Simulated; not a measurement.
Band offsets of ZnSe less ZnS at a (001) junction, both in the zinc blende type on the lattice of ZnS strained by +2 %, plain interfaces, from a 6/6 superlattice relaxed at PBE. Every level ran on that geometry; hybrids on coarser meshes.

Methods: PBE (plane waves to 420 eV, PAW); r2SCAN (plane waves to 500 eV, PAW); HSE06 (plane waves to 420 eV, PAW); HSE06 with spin-orbit coupling (plane waves to 420 eV, PAW). Geometries and values that name no level are of the first. Values not marked SOC have no spin–orbit coupling; PBE gaps are too small against experiment. Its k-point mesh 6×6×1, Fermi–Dirac width 0.01 eV. HSE06 ran on meshes of its own (5×5×4, 4×4×1, 4×4×3); its edges and gaps are taken over the mesh and over extra points off it, mostly where PBE has its edges.

```
level                     valence offset (eV)  conduction offset (eV)  alignment
------------------------  -------------------  ----------------------  ---------
PBE                                     +0.48                   -0.21     type I
r2SCAN                                  +0.49                   -0.18     type I
HSE06 edges, PBE line-up                  [?]                     [?]        [?]
HSE06                                     [?]                     [?]          –
HSE06+SOC                                 [?]                     [?]        [?]
```

### Question
Complete the blanks.

### Answer

- HSE06 edges, PBE line-up, valence offset (eV): +0.56
- HSE06 edges, PBE line-up, conduction offset (eV): -0.21
- HSE06 edges, PBE line-up, alignment: type I
- HSE06, valence offset (eV): +0.59
- HSE06, conduction offset (eV): -0.18
- HSE06+SOC, valence offset (eV): +0.72
- HSE06+SOC, conduction offset (eV): -0.18
- HSE06+SOC, alignment: type I

Against the last row, PBE's valence offset differs by -0.24 eV and its conduction offset by -0.03 eV (PBE less that row).
